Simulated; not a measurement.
Consider Ni$_{3}$Si in the Cu3Au type structure (space group Pm-3m, No. 221; a = 3.462 Å; not spin-polarised; relaxed with 0.1 eV smearing). Axes: x, y, z lie along the cube axes.

Method: PBEsol, PAW, cutoff 420 eV, scalar-relativistic without spin-orbit coupling.

Now apply this change: compressive biaxial strain of 3.80 % in the plane normal to [001], as in epitaxy on a mismatched substrate; the out-of-plane cell vector and the atoms relax.

Task: What happens to the energy relative to the base, in-plane stress and out-of-plane strain?

Result: The energy grows by 39 meV/atom; the mean in-plane stress (compression positive) is +17.4 GPa; the out-of-plane strain comes out as +3.69 %.

Whether these cells are dynamically stable was not tested. Seeded moments were not kept for the base. The final runs are not spin-polarised.
